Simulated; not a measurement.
Base system: RbOH (space group P2_1/m, No. 11; a cell from a computed database, its experimental status unchecked).

RbOH is modelled in the monoclinic space group P2₁/m (No. 11), Pearson symbol mP6. Lattice parameters: a = 4.1471 Å, b = 4.1187 Å, c = 5.9585 Å, α = γ = 90.00°, β = 104.44°. Rb on 2e has 5 O at 2.756–3.002 Å and 1 O at 3.327 Å and 1 H at 2.779 Å and 2 H at 2.978 Å and 1 H at 3.170 Å (no clear gap to further neighbours). H on 2e has 1 O at 0.974 Å and 1 Rb at 2.779 Å and 2 Rb at 2.978 Å and 1 Rb at 3.170 Å (no clear gap to further neighbours). O on 2e sees 1 H at 0.974 Å and 5 Rb at 2.756–3.002 Å and 1 Rb at 3.327 Å. (Neighbours: up to the widest gap in distance over summed covalent radii, below 1.35, at either atom; cation-cation and far metal-metal contacts left out.)

Levels (PAW): PBEsol (420 eV, no spin-orbit coupling); HSE06 (420 eV, scalar-relativistic without spin-orbit coupling).

Its gap is 3.20 eV with PBEsol and 4.98 eV with HSE06.

Modification: a hydrostatic pressure of 9 GPa.

With PBEsol the gap becomes 4.03 eV.

Question: If the HSE06 correction stayed the same, what would the HSE06 gap be, and what does the HSE06 run give?

Answer: A rigid correction of +1.78 eV gives 5.81 eV. The HSE06 run gives 5.91 eV, so the correction itself changes by +0.10 eV.

Single points use the geometry relaxed with PBEsol. HSE06 gaps are upper bounds (no full band path). Load acts through the strain it causes; cell and atoms are relaxed under it. Stability against distortions was not tested. No other phases were tried under pressure.
